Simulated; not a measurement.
## Response to strain in Be2C

Consider Be2C (space group Fm-3m, No. 225; a = 4.328 Å).

Strains are applied to the cell and any free atomic positions relax.

The values are results of PBE, spin-orbit coupling left out, not measurements.

Notes on the quantities. hole mass: degenerate bands, along [100].

| case | hole mass | width of the top valence band | electron mass | band gap | volume per atom |
|---|---|---|---|---|---|
| base | 0.26, 0.26, 0.42 mₑ (at Γ) | 5.90 eV | 0.69 mₑ along k, 0.23 mₑ across (at X) | 1.17 eV | 6.76 Å³ |
| isotropic strain −3.00 % | 0.25, 0.25, 0.45 mₑ (at Γ) | 6.25 eV | 0.71 mₑ along k, 0.23 mₑ across (at X) | 1.21 eV | 6.17 Å³ |
| isotropic strain −2.50 % | 0.25, 0.25, 0.44 mₑ (at Γ) | 6.19 eV | 0.70 mₑ along k, 0.23 mₑ across (at X) | 1.20 eV | 6.26 Å³ |
| isotropic strain −2.00 % | 0.25, 0.25, 0.44 mₑ (at Γ) | 6.13 eV | 0.70 mₑ along k, 0.23 mₑ across (at X) | 1.20 eV | 6.36 Å³ |
| isotropic strain −1.50 % | 0.26, 0.26, 0.43 mₑ (at Γ) | 6.08 eV | 0.70 mₑ along k, 0.23 mₑ across (at X) | 1.19 eV | 6.46 Å³ |
| isotropic strain −1.00 % | 0.26, 0.26, 0.43 mₑ (at Γ) | 6.02 eV | 0.70 mₑ along k, 0.23 mₑ across (at X) | 1.18 eV | 6.56 Å³ |
| isotropic strain −0.50 % | 0.26, 0.26, 0.42 mₑ (at Γ) | 5.96 eV | 0.70 mₑ along k, 0.23 mₑ across (at X) | 1.18 eV | 6.66 Å³ |
| isotropic strain +0.50 % | 0.26, 0.26, 0.41 mₑ (at Γ) | 5.85 eV | 0.69 mₑ along k, 0.23 mₑ across (at X) | 1.16 eV | 6.86 Å³ |
| isotropic strain +1.00 % | 0.27, 0.27, 0.40 mₑ (at Γ) | 5.79 eV | 0.69 mₑ along k, 0.23 mₑ across (at X) | 1.16 eV | 6.96 Å³ |
| isotropic strain +2.50 % | 0.27, 0.27, 0.39 mₑ (at Γ) | 5.64 eV | 0.68 mₑ along k, 0.23 mₑ across (at X) | 1.14 eV | 7.28 Å³ |

Masses are band curvatures over ±0.01 Å⁻¹ around the edge. Along k means along the line from Γ to the band edge. Stability against distortions was not tested.
